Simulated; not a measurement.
Structure of amorphous Ti20O43Ga2 (periodic cell):

```
CELL_PARAMETERS angstrom
      9.36299     0.01435     0.13203
      0.01435     9.31628     0.05276
      0.13203     0.05276     9.65382
ATOMIC_POSITIONS crystal
  Ti 0.80163 0.93743 0.37925
  Ti 0.31392 0.03879 0.05922
  Ti 0.17587 0.47795 0.25836
  Ti 0.52288 0.69311 0.77763
  Ti 0.07965 0.11392 0.32182
  Ti 0.83096 0.35278 0.37899
  Ti 0.67305 0.61423 0.46781
  Ti 0.17556 0.82041 0.82782
  Ti 0.24469 0.15938 0.67593
  Ti 0.52209 0.40254 0.22110
  Ti 0.62628 0.02676 0.82381
  Ti 0.00090 0.53037 0.60914
  Ti 0.87234 0.80857 0.70338
  Ti 0.12562 0.34928 0.91616
  Ti 0.42179 0.74505 0.24265
  Ti 0.46584 0.96629 0.51570
  Ti 0.49810 0.31154 0.87120
  Ti 0.93918 0.16515 0.62274
  Ti 0.81470 0.81739 0.02072
  Ti 0.83078 0.19657 0.06703
  O  0.05716 0.19625 0.76744
  O  0.53804 0.61679 0.61260
  O  0.02886 0.34089 0.31075
  O  0.61737 0.00616 0.40493
  O  0.11914 0.15780 0.52147
  O  0.13401 0.56765 0.46252
  O  0.79115 0.79394 0.51907
  O  0.02839 0.92073 0.37900
  O  0.44889 0.89389 0.13454
  O  0.05526 0.76197 0.63790
  O  0.73956 0.29928 0.20501
  O  0.74596 0.03852 0.98322
  O  0.83305 0.60256 0.72112
  O  0.34038 0.84073 0.42945
  O  0.82860 0.00814 0.69398
  O  0.33673 0.38247 0.29411
  O  0.97010 0.11528 0.15553
  O  0.50634 0.29634 0.05869
  O  0.58865 0.72473 0.34835
  O  0.88609 0.35102 0.58976
  O  0.32100 0.31792 0.78708
  O  0.80867 0.86895 0.20563
  O  0.53306 0.90034 0.68537
  O  0.45634 0.07579 0.90666
  O  0.68397 0.80657 0.86332
  O  0.15088 0.46311 0.06493
  O  0.58660 0.50283 0.86405
  O  0.86308 0.54450 0.42116
  O  0.86305 0.13807 0.42569
  O  0.22574 0.68075 0.24431
  O  0.20452 0.19040 0.99342
  O  0.20413 0.89764 0.99575
  O  0.23862 0.96790 0.72126
  O  0.33484 0.70062 0.82126
  O  0.81053 0.62851 0.04110
  O  0.49692 0.57604 0.15198
  O  0.09385 0.48049 0.75712
  O  0.39984 0.14331 0.55596
  O  0.96783 0.82308 0.88470
  O  0.89806 0.34555 0.94590
  O  0.62741 0.42793 0.39648
  O  0.24940 0.08495 0.24431
  O  0.64536 0.22048 0.77671
  Ga 0.78733 0.50731 0.89393
  Ga 0.15148 0.76812 0.42422
```

Methods: PBE, scalar-relativistic without spin-orbit coupling; r2SCAN, scalar-relativistic without spin-orbit coupling; HSE06, scalar-relativistic without spin-orbit coupling. Neutral PBE cell, which sets geometry, pressure and energy: sampling: a 2×2×2 Γ-centred mesh; Fermi-Dirac width 0.02 eV; no spin polarisation. Exact exchange is cut at the faces of this 9 Å cell, which leaves hybrid gaps a finite-size error.

A CHGNet melt-quench gave the starting glass, which DFT then relaxed. O atoms were pushed apart during the dynamics, to hinder bonds among them. The hot cell started wider than the set density and was brought back towards it in steps. It is the lowest in DFT energy of 2 quenches. It is a model cell: composition and starting density were chosen by hand, and all elements were melted together. No dispersion term was used. The quench was far faster than any real one, so the model tends to hold more defects than a real film. Values belong to this one cell and scatter from quench to quench. Volume and shape were free in the relaxation.

Problem. Give the pressure, the energy against reference phases and the spacing of the highest filled and lowest empty levels.

Solution. 
- Pressure on a 2×2×2 Γ-centred mesh = 0.03 GPa
- Largest force and stress component on that mesh (the relaxation ran on the zone centre alone) = 0.07 eV/Å and 0.1 GPa
- Energy relative to anatase TiO2 + beta Ga2O3 (lowest mix at this level among the phases computed, not always the ambient ones) = 13.6 kJ/mol of atoms
- Level gap on a 2×2×2 Γ-centred mesh (PBE) = 2.65 eV
- Level gap at the zone centre (PBE) = 2.66 eV
- Level gap at the zone centre (r2SCAN) = 2.98 eV
- Level gap at the zone centre (HSE06) = 4.12 eV
- Distance between the nearest levels spread over more than a fifth of the atoms or a third of the atoms of their main element (six at least) (PBE, zone centre) = 2.80 eV

Problem. At PBE and the zone centre, how localised are the states just below and above the Fermi level (participation number: the atoms over which a state spreads)?

Solution. The highest filled state is spread over 7.2 atoms' worth, largest on O51, with weights by element (charge in smoothed Voronoi cells) O 0.93, Ti 0.07, Ga 0.00. The lowest empty state is spread over 11.9 atoms' worth, largest on Ti13, with weights by element (charge in smoothed Voronoi cells) Ti 0.78, O 0.21, Ga 0.01.

At PBE the levels at the filled edge of the gap are localised (band-tail or defect states).

Neighbours within Ti-Ti 3.12 Å, Ti-O 2.44 Å, Ti-Ga 2.90 Å, O-O 1.58 Å, O-Ga 2.26 Å, Ga-Ga 2.68 Å count as bonded. Two cations that share two anions don't count as bonded, nor two that share one unless they lie closer than Ti-Ti 3.04 Å, Ti-Ga 2.82 Å, Ga-Ga 2.61 Å.

Added carriers, by PBE, scalar-relativistic without spin-orbit coupling on the zone centre alone. Charged cells keep the cell fixed and stand in a uniform background, with no image correction, at a width of 0.01 eV; where the count is odd the moment is locked at 1 μB, unless the neutral cell bore moments. Each starts from the undistorted neutral geometry alone. PBE's self-interaction favours spread-out carriers, so it can miss traps that a hybrid finds.

Problem. What happens at PBE when the cell takes an extra electron and the atoms relax?

Solution. Relaxation lowers the charged cell by 0.12 eV. The largest moves are Ti13 0.10 Å, Ga65 0.09 Å, O30 0.08 Å, Ti8 0.07 Å. The level that holds the added charge spreads over 6.6 atoms' worth, most on Ti13 (weight 0.34): a partly localised carrier. No bond crosses its cut-off with a change of over 0.15 Å (metal-metal contacts aside). Made neutral again at that geometry, the cell lies +0.24 eV from the neutral start.

Problem. What happens at PBE when the cell takes a hole and the atoms relax?

Solution. Relaxation lowers the charged cell by 0.28 eV. The largest moves are O46 0.13 Å, Ti2 0.11 Å, Ti14 0.11 Å, O51 0.09 Å. The level that was emptied spreads over 3.4 atoms' worth, most on O51 (weight 0.51): a localised (trapped) carrier, which neighbours of that atom can share. No bond crosses its cut-off with a change of over 0.15 Å (metal-metal contacts aside). Made neutral again at that geometry, the cell lies +0.62 eV from the neutral start.
